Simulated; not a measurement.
The parent structure is VN in the rock salt structure (space group Fm-3m, No. 225; a = 4.103 Å; weakly magnetic (sensitive to the mesh)).

The other end (x = 1) is NbN in the rock salt structure (space group Fm-3m, No. 225): 10.73 Å³/atom, gap zero.

All numbers come from r2SCAN, PAW, 500 eV (no spin-orbit coupling).

Base values:

* **Volume per atom**: 8.63 Å³

One thing is altered: Nb replaces 50.0 % of the V, ordered in a cell of 8 atoms (starting symmetry Pmmn) and fully relaxed. The relaxed alloy cell is clearly magnetic (2.83 µB per 8 atoms), the parent only weakly (0.36 µB per VN), so the changes mix the substitution with the growth of moments, which r2SCAN tends to overstate in metals.

Starting cell:

```yaml
crystal:
  lattice:
    - [0.00000, -2.13132, -2.13132]
    - [-4.26264, 0.00000, 0.00000]
    - [0.00000, 4.26264, -4.26264]
  atoms:
    - { symbol: N, position: [0.00000, 0.00000, 0.00000] }
    - { symbol: N, position: [0.50000, 0.50000, 0.75000] }
    - { symbol: N, position: [0.00000, 0.00000, 0.50000] }
    - { symbol: N, position: [0.50000, 0.50000, 0.25000] }
    - { symbol: V, position: [0.00000, 0.50000, 0.00000] }
    - { symbol: Nb, position: [0.50000, 0.00000, 0.75000] }
    - { symbol: Nb, position: [0.00000, 0.50000, 0.50000] }
    - { symbol: V, position: [0.50000, 0.00000, 0.25000] }
```

Task: What happens to the mean first-shell distances?

Result: The mean first-shell distances amounts to V–N 2.123 Å (end compound 2.051 Å), Nb–N 2.183 Å (end compound 2.206 Å).

Task: Predict the new volume per atom.

Result: The volume per atom goes up by 1.32 Å³ (8.63 Å³ → 9.95 Å³).

Other magnetic orders, which the real material may have, were not ruled out. These are small ordered cells, not random alloys; other orderings at the same x differ. Whether these cells are dynamically stable was not tested. Starting moments died away, wholly or in part, for the base; another magnetic solution may exist. Spin-polarised in the final run: NbVN2 and base; the other runs are not.
